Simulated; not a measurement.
Run on a (001) slab of Al3Sc (cut from a parent of space group no. 221; 12 atoms in the cell): self-consistent single point.

Level of theory: PBE, harder PAW files (source: dft) (plane waves).

```yaml
crystal:
  lattice:
    - [4.10000, 0.00000, 0.00000]
    - [0.00000, 4.10000, 0.00000]
    - [0.00000, 0.00000, 22.25000]
  atoms:
    - { symbol: Sc, position: [0.01027, 0.00698, 0.36122] }
    - { symbol: Sc, position: [0.00535, 0.00707, 0.54807] }
    - { symbol: Sc, position: [0.00052, 0.00064, 0.73025] }
    - { symbol: Al, position: [0.00490, 0.50034, 0.26859] }
    - { symbol: Al, position: [0.50149, 0.99898, 0.26832] }
    - { symbol: Al, position: [0.49952, 0.50125, 0.36230] }
    - { symbol: Al, position: [0.99006, 0.49154, 0.45418] }
    - { symbol: Al, position: [0.49787, 0.99866, 0.45353] }
    - { symbol: Al, position: [0.50245, 0.49948, 0.54658] }
    - { symbol: Al, position: [0.98984, 0.49778, 0.63770] }
    - { symbol: Al, position: [0.50077, 0.00045, 0.63773] }
    - { symbol: Al, position: [0.49696, 0.49683, 0.73154] }
```

Reference input (self-consistent single point, DFT, PBE, plane waves, PAW files): basis.ecutwfc = 420 eV; kpoints.mp_grid.grid = 6 6 1; hamiltonian.xc = pbe; hamiltonian.pseudopotentials = {kind: paw} (the program's default PAW files); scf.occupations.method = cold; scf.occupations.width = 0.136 eV; efield.axis = 3; efield.dipole_correction = true. This run's input differs from it in these lines:

Input:
```diff
@@ -18,4 +18,2 @@
     - { symbol: Al, position: [0.496956, 0.496827, 0.731536] }
-basis:
-  ecutwfc: 420.0
 kpoints:
@@ -24,3 +22,3 @@
   xc: pbe
-  pseudopotentials: { kind: paw }
+  pseudopotentials: { kind: paw, source: dft }
 efield:
```

Log, with long lists cut:

```
SCF iter   1: F=—  HF=-28292.230997 eV  |F-HF|=—  |Δ(HF+E_count)|=         —  Δρ=2.49e-2  dr2=2.84e1  ethr=3.10e-3  p=0.000 e·Å  D=3.60e-6 V/Å  ΔV_dip=-0.00 eV  dr2_dipole=3.45e-3  V_vac-E_F(+/−)=7.11/7.11 eV  ⟨swp⟩=9.4  Hψ=6959  notcnv=0
all-band conjugate gradients solve this SCF's bands
efield: sawtooth ramp at fractional position 0.9499 (placed from the atoms, in the widest stretch of the axis that holds none …
   [... lines left out ...]
SCF 1 converged in 8 iterations: F = -28289.601357 eV  dr2 = 6.85e-8
Stability not checked (fill_not_monotonic)
Free energy (F): -28289.601357 eV
Internal energy: -28289.580852 eV  (E = F + TS)
E sigma→0 (E₀):  -28289.594522 eV
Entropy (-TS):   -0.020505 eV (-1.709 meV/atom)
Fermi energy:    4.153613 eV
Dipole field:    D = 0.023632 V/Å  (p = 0.048846 e·Å, saw-weighted, corrected)
Work function:   Φ+ = withheld (plateau slope 1.9e-2 eV/Å)   Φ− = 4.2413 eV
Levels:          The Fermi level and band energies are counted from a zero that moves with the ramp; work functions are not
   [... lines left out ...]
  atom   6  Al     0.18519836     0.08916259    -0.17751552
  atom   7  Al     0.19911727     0.30189202     0.00978148
  atom   8  Al     0.11030950    -0.00735723     0.11687831
  atom   9  Al    -0.04693340     0.13009835    -0.08202290
  atom  10  Al     0.20510524     0.12994983     0.46444495
  atom  11  Al    -0.04001104    -0.01723399     0.44866800
  atom  12  Al     0.04706876     0.08561940    -0.38884458
```

The run converged in 8 iterations. Against the reference run the largest force hardly changes (0.660 to 0.661 eV/Å). The full log also holds: “WARN basis.ecutwfc = 900 eV, the default”.

The starting cell has typed, rounded lattice constants, without a prior relaxation at this level. The slab is cut from that crystal, and its faces are unrelaxed. Its atoms were displaced at random.

Cost on one core of a shared machine: roughly 90 s.
